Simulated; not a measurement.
Harmonic thermodynamics of InN (wurtzite, P6_3mc)

Per mole of formula units at the relaxed static volume; finite displacements on a 6×6×4 mesh, DFT at the PBE level, k mesh 12×12×8, fermi-dirac smearing of 0.03 eV; sums on an interpolated 12×12×8 mesh. At this level the gap is small or closed, and a narrow smearing was used. The interpolation of the phonons between the solved wave vectors includes neither the long-range dipole term, so LO–TO splitting is missing near Γ, nor dynamical quadrupoles. Zero-point energy 11.29 kJ/mol.

```json
[
 {"T (K)": "100", "F_vib (kJ/mol)": "10.75", "S (J/mol/K)": "14.6", "C_V (J/mol/K)": "19.6"},
 {"T (K)": "150", "F_vib (kJ/mol)": "9.79", "S (J/mol/K)": "23.9", "C_V (J/mol/K)": "26.6"},
 {"T (K)": "200", "F_vib (kJ/mol)": "8.38", "S (J/mol/K)": "32.4", "C_V (J/mol/K)": "32.4"},
 {"T (K)": "250", "F_vib (kJ/mol)": "6.56", "S (J/mol/K)": "40.1", "C_V (J/mol/K)": "36.8"},
 {"T (K)": "300", "F_vib (kJ/mol)": "[?]", "S (J/mol/K)": "[?]", "C_V (J/mol/K)": "[?]"},
 {"T (K)": "400", "F_vib (kJ/mol)": "-0.95", "S (J/mol/K)": "59.2", "C_V (J/mol/K)": "43.6"},
 {"T (K)": "600", "F_vib (kJ/mol)": "-14.73", "S (J/mol/K)": "77.6", "C_V (J/mol/K)": "46.9"},
 {"T (K)": "800", "F_vib (kJ/mol)": "-31.67", "S (J/mol/K)": "91.2", "C_V (J/mol/K)": "48.1"},
 {"T (K)": "1000", "F_vib (kJ/mol)": "-51.04", "S (J/mol/K)": "102.1", "C_V (J/mol/K)": "48.7"}
]
```

Question: Fill in the missing entries.

Answer: 
- 300, F_vib (kJ/mol): 4.38
- 300, S (J/mol/K): 47.1
- 300, C_V (J/mol/K): 39.9

Whether this phase is the stable one at each condition was not tested.
